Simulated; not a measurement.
```
CELL_PARAMETERS angstrom
     -1.63220     1.63220     6.93259
      1.63220    -1.63220     6.93259
      1.63220     1.63220    -6.93259
ATOMIC_POSITIONS crystal
  P  0.08131 0.58131 0.50000
  P  0.41869 0.91869 0.50000
  As 0.75000 0.25000 0.50000
  B  0.83862 0.83862 0.00000
  B  0.16138 0.16138 0.00000
  B  0.50000 0.50000 0.00000
```

No spin polarisation.

Computed with DFT with r2SCAN, PAW potentials and a 500 eV plane-wave cutoff, no spin-orbit coupling. Γ-centred 14×14×14 mesh, Fermi–Dirac width 0.05 eV.

**Question.** Estimate the gap character (in this cell's own zone, which can be folded).

**Answer.** Indirect, Γ → k = (0.143, 0.143, -0.143) in the run's primitive reciprocal basis.

**Question.** What band gap does the calculation give?

**Answer.** 1.25 eV.

Each cell is one ordered arrangement of few atoms, which overstates ordering effects compared with a random alloy. Stability against distortions was not tested. The cell was made from BAs by this change: x(P) = 0.667, 6 atoms, I-4m2.
